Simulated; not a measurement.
# Effective masses and thermopower of PbI2 under load (space group P-3m1)

Input:

```xyz
3
Lattice="4.8656 0.0000 0.0000 -2.4328 4.2137 0.0000 0.0000 0.0000 6.0072" Properties=species:S:1:pos:R:3 pbc="T T T"
Pb     0.0000     0.0000     0.0000
I      2.4328     1.4046     4.3844
I      0.0000     2.8091     1.6228
```

These are PBEsol+D3BJ with spin-orbit coupling, rigid bands (plane waves, PAW) values and carry that method's errors. Condition of this run: biaxial stress xx = yy = -2 GPa (compression positive) (the target of the relaxation). Cell: cell and atoms relaxed with PBEsol+d3bj, then loaded as said.

```yaml
band_gap: 0.86 eV
electron conductivity mass (300 K, dilute): 0.24 (x), 0.24 (y), 2.2 (z) mₑ
hole conductivity mass (300 K, dilute): 0.74 (x), 0.74 (y), 0.47 (z) mₑ
effective density of states N_c (300 K): 7.9e18 cm⁻³
effective density of states N_v (300 K): 2.3e19 cm⁻³
density_of_states_mass_electrons: 0.46 mₑ
density_of_states_mass_holes: 0.94 mₑ
Seebeck coefficient, n-type 1e19 cm⁻³, 300 K: -203 μV/K
best n-type power factor at 300 K for τ = 10 fs (best axis; densities from 1e16 to 1e21 cm⁻³ tried, whether or not they can be reached): 5.6 μW/(cm·K²) at 3e19 cm⁻³
Seebeck coefficient, p-type 1e19 cm⁻³, 300 K: 302 μV/K
```

Rigid bands; masses and Seebeck coefficients take one relaxation time τ for all states and one kind of carrier; polarons and phonon drag are left out. Geometry: cell and atoms relaxed with PBEsol+D3(BJ).

PBEsol with a dispersion correction tends to overbind, so the cell can be several per cent short, in bad cases over ten, which usually narrows a gap: PbI2 under load (space group P-3m1).
